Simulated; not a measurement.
**A computed series for Ti: response to strain**

Consider Ti in the hcp (Mg type) structure (space group P6_3/mmc, No. 194; a = 2.940 Å, c = 4.654 Å; relaxed with 0.1 eV smearing). Axes: x lies along a and z along c of the hexagonal cell.

Strains are applied to the cell and any free atomic positions relax; under biaxial strain the out-of-plane vector relaxes too.

Level of theory: PBE (PAW; 420 eV plane waves; spin-orbit coupling left out).

Notes on the quantities. pressure: mean of the normal stresses, compression positive.

```json
[
 {"variant": "base", "volume per atom": "17.42 Å³", "pressure": "0.0 GPa"},
 {"variant": "biaxial strain −3.00 %, plane normal [001], relaxed out of plane", "volume per atom": "16.81 Å³", "pressure": "4.1 GPa"},
 {"variant": "biaxial strain −2.50 %, plane normal [001], relaxed out of plane", "volume per atom": "16.91 Å³", "pressure": "3.4 GPa"},
 {"variant": "biaxial strain −2.00 %, plane normal [001], relaxed out of plane", "volume per atom": "[?]", "pressure": "[?]"},
 {"variant": "biaxial strain −1.50 %, plane normal [001], relaxed out of plane", "volume per atom": "17.11 Å³", "pressure": "2.0 GPa"},
 {"variant": "biaxial strain +1.00 %, plane normal [001], relaxed out of plane", "volume per atom": "17.63 Å³", "pressure": "-1.3 GPa"},
 {"variant": "biaxial strain +1.50 %, plane normal [001], relaxed out of plane", "volume per atom": "17.73 Å³", "pressure": "-1.9 GPa"},
 {"variant": "biaxial strain +2.00 %, plane normal [001], relaxed out of plane", "volume per atom": "17.83 Å³", "pressure": "-2.4 GPa"},
 {"variant": "biaxial strain +2.50 %, plane normal [001], relaxed out of plane", "volume per atom": "17.94 Å³", "pressure": "-3.0 GPa"},
 {"variant": "biaxial strain +3.00 %, plane normal [001], relaxed out of plane", "volume per atom": "18.04 Å³", "pressure": "-3.5 GPa"}
]
```

**Question.** Some entries are withheld; estimate them.

**Answer.** 
- biaxial strain −2.00 %, plane normal [001], relaxed out of plane, volume per atom: 17.01 Å³
- biaxial strain −2.00 %, plane normal [001], relaxed out of plane, pressure: 2.7 GPa

Stability against distortions was not tested. The final runs are not spin-polarised.
